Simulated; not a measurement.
**LaAlO3, response to strain**

Base system: LaAlO₃ (space group R-3c, No. 167; a = 5.367 Å, c = 13.108 Å (hexagonal axes)). Axes: x lies along a and z along c of the hexagonal cell.

Strains are applied to the cell and any free atomic positions relax; under biaxial strain the out-of-plane vector relaxes too; under stress the whole cell relaxes.

Method: r2SCAN (plane waves to 500 eV, PAW, spin-orbit coupling left out), earlier PAW set.

Notes on the quantities. pressure: mean of the normal stresses, compression positive.

```csv
case,band gap,pressure,gap character
base,4.38 eV,0.00 GPa,"indirect, F → Γ"
"biaxial strain −4.84 %, plane normal [001], relaxed out of plane",3.87 eV,18.50 GPa,direct at Γ
isotropic strain −2.66 %,[?],19.28 GPa,direct at Γ
isotropic strain +4.02 %,4.49 eV,-18.40 GPa,"indirect, F → Γ"
uniaxial strain ε_xx = +2.24 %,[?],-4.17 GPa,direct at Γ
tensor shear ε_xz = −1.39 %,4.02 eV,[?],"indirect, T → Γ"
"uniaxial stress, 5 GPa compression along z",4.39 eV,–,direct at Γ
tensor shear ε_xz = +2.54 %,3.87 eV,[?],"indirect, T → Γ"
```

Q: Some entries are withheld; estimate them.

A: 
- isotropic strain −2.66 %, band gap: 4.23 eV
- uniaxial strain ε_xx = +2.24 %, band gap: 4.21 eV
- tensor shear ε_xz = −1.39 %, pressure: 0.14 GPa
- tensor shear ε_xz = +2.54 %, pressure: 0.49 GPa

Beyond what the load breaks, stability against distortions was not tested. Labels are those of the standard path for the cell's own space group. Under the biaxial strain the octahedral tilts vanish (R-3m). "Direct at Γ" there holds for the ten-atom cell, in which a zone-boundary point of the five-atom primitive cell folds onto Γ, so it doesn't show that the gap is truly direct.

The program is a quantum-chemistry and plane-wave code.
